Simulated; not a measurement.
Base system: BP in the zinc blende structure (space group F-43m, No. 216).

```
BP
1.0
    0.00000     2.27414     2.27414
    2.27414     0.00000     2.27414
    2.27414     2.27414     0.00000
P B
1 1
Cartesian
  3.41121   3.41121   3.41121
  0.00000   0.00000   0.00000
```

Cartesian axes are those of the cell as printed.

Method: plane-wave PAW DFT at the PBE level (unnamed code 420 eV), spin-orbit coupling left out, earlier PAW set.

Strains are applied to the cell and any free atomic positions relax; under biaxial strain the out-of-plane vector relaxes too; under stress the whole cell relaxes.

One change was made to it. Results:

The band gap falls by 0.025 eV to 1.22 eV; the smallest direct gap shrinks by 0.02 eV to 3.37 eV.

Task: What was done to the base?
A) biaxial strain +1.63 %, plane normal [001], relaxed out of plane
B) uniaxial stress, 1 GPa tension along z
C) tensor shear ε_xy = −1.08 %

Result: B, uniaxial stress, 1 GPa tension along z. For comparison, the band gap in the other runs: tensor shear ε_xy = −1.08 % gives 1.11 eV; biaxial strain +1.63 %, plane normal [001], relaxed out of plane gives 0.94 eV.

Stability under load was not tested beyond the relaxation.
